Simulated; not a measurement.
## ZnS: point defects

Base system: a 16-atom supercell of ZnS in the zinc blende structure (space group F-43m, No. 216; a = 5.4435 Å) at its relaxed geometry.

One neutral defect a cell, atoms relaxed at fixed cell.

Method: DFT with PBE, PAW potentials and a 420 eV plane-wave cutoff, no spin-orbit coupling, earlier PAW set.

| variant | largest displacement of a host atom from its site in the perfect cell | pressure |
|---|---|---|
| perfect supercell | – | 0.0 GPa |
| S on a Zn site (antisite), symmetric start | 0.16 Å | 2.2 GPa |
| Zn vacancy, symmetric start | 0.04 Å | -0.8 GPa |
| H interstitial (started 2.36 Å from the nearest host atom) | 0.01 Å | 0.6 GPa |

ZnS itself is non-magnetic; other spin states of the defects were not ruled out. In so small a cell the defect repeats every few ångströms: this is an ordered compound, not a dilute defect. A case with no gap was solved on a k-mesh chosen for an insulator, which is coarse for it. Defects with a symmetric start kept the site's symmetry and may sit on a saddle; the others started slightly shaken. Starting moments died away, wholly or in part, for S on a Zn site (antisite); another magnetic solution may exist.
